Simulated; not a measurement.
Be_Si in metastable 2H silicon carbide: one set of geometries, relaxed with PBE, evaluated (PAW, plane waves to 420 eV, 500 eV under r2SCAN) with PBE, r2SCAN.

Cell and caveats: 96-site cell; 2×2×2 shifted k-points; start: the Si site; charged states image-corrected; energies good to tenths of an eV; flagged in the runs: a host whose relaxation on this sampling wasn't shown to rest.

```csv
quantity,PBE,r2SCAN
host gap (eV),2.31,2.68
ε(0/−1) above the VBM (eV),0.20,not bound
ε(−1/−2) above the VBM (eV),0.63,0.67
largest moment on one atom at charge −1 (μB),0.10,0.12
```

PBE narrows the gap by 0.37 eV against r2SCAN, the highest level run, and puts ε(−1/−2) about 0.05 eV closer to the valence-band maximum, a shift smaller than the accuracy of these energies.

"Not bound" means that the carrier spreads over host band states in this cell; a shallow level, bound over tens of ångströms, can't be resolved here. The r2SCAN total energies alone would put ε(0/−1) at 0.19 eV, next to PBE's 0.20 eV, so the two entries don't show a real difference in binding between the functionals.

The program is a quantum-chemistry and plane-wave code.
